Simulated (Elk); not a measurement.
Input and output of a self-consistent single point for TlCl (Fm-3m, 2 atoms in the cell) (Elk).

Method of the run: LDA (PW92), all-electron FP-LAPW, Elk's shipped species files, APW+lo basis with extra local orbitals in Elk.

The change in words: lattice scaled by 0.98. Reference geometry:
```
TlCl
1.0
    0.00000     3.21955     3.21955
    3.21955     0.00000     3.21955
    3.21955     3.21955     0.00000
Tl Cl
1 1
Direct
  0.00000   0.00000   0.00000
  0.50000   0.50000   0.50000
```

Reference input (self-consistent single point, DFT, LDA (PW92), all-electron FP-LAPW, Elk's shipped species files, APW+lo basis with extra local orbitals): xctype = 3; rgkmax = 7.5; stype = 3; swidth = 0.000367493 Ha; ngridk = 5 5 5; gmaxvr = 16 1/bohr; nxlo = 2; lorbcnd = true; lmaxi = 2. This run's input differs from it in these lines:

```diff
@@ -28,5 +28,5 @@
 avec
-    0.0000000000    6.0840677445    6.0840677445
-    6.0840677445    0.0000000000    6.0840677445
-    6.0840677445    6.0840677445    0.0000000000
+    0.0000000000    5.9623863896    5.9623863896
+    5.9623863896    0.0000000000    5.9623863896
+    5.9623863896    5.9623863896    0.0000000000
```

Log, with long lists cut:

```
│ Self-consistent loop started │
│ Loop number : 1 │
 total energy                :     -20740.5543957
│ Loop number : 2 │
 total energy                :     -20740.6419389
RMS change in Kohn-Sham potential (target) :   0.1430141490     (  0.1000000000E-05)
Absolute change in total energy (target)   :   0.8754319413E-01 (  0.1000000000E-03)
│ Loop number : 3 │
 total energy                :     -20740.7141536
RMS change in Kohn-Sham potential (target) :   0.1168587550     (  0.1000000000E-05)
Absolute change in total energy (target)   :   0.9410047942E-01 (  0.1000000000E-03)
│ Loop number : 4 │
   [... lines left out ...]
Absolute change in total energy (target)   :   0.9888017958E-03 (  0.1000000000E-03)
│ Loop number : 13 │
 total energy                :     -20737.8232245
RMS change in Kohn-Sham potential (target) :   0.1363593478E-05 (  0.1000000000E-05)
Absolute change in total energy (target)   :   0.1539397344E-03 (  0.1000000000E-03)
│ Loop number : 14 │
 total energy                :     -20737.8232090
RMS change in Kohn-Sham potential (target) :   0.6681081333E-07 (  0.1000000000E-05)
Absolute change in total energy (target)   :   0.2299405242E-04 (  0.1000000000E-03)
Convergence targets achieved

│ Loop number : 15 │

Energies :
 Fermi                       :     0.531558130182E-01
 total energy                :     -20737.8232081

Density of states at Fermi energy :   0.2721699655E-06
 (states/Hartree/unit cell)

Estimated indirect band gap :   0.9638967684E-01
 from k-point      3 to k-point      3
Estimated direct band gap   :   0.9638967684E-01
 at k-point      3

Charges :
 core                        :    72.00000000
 valence                     :    26.00000000
 interstitial                :    2.993709618
 muffin-tins (core leakage)
  species :    1 (Tl)
   atom    1                 :    79.41797577     (  0.3668592200E-04)
  species :    2 (Cl)
   atom    1                 :    15.58831461     (  0.1566838333E-04)
 total in muffin-tins        :    95.00629038
 total calculated charge     :    97.99834959
 total charge                :    98.00000000
 error                       :   0.1650410044E-02

│ Self-consistent loop stopped │
```

The run converged in 15 iterations. The count includes the last loop, which Elk runs after its targets are met. Against the reference run the free energy drops by 22.5 meV/atom and the gap on the mesh goes from 2.751 to 2.623 eV.

The starting cell comes from a database of computed structures (which also holds hypothetical and non-ambient phases and stackings), without a prior relaxation at this level. For this run, on top of that: lattice scaled by 0.98. Spin-orbit coupling is off. Values depend on the basis (sphere radii, cutoffs, local orbitals), which need not be converged.
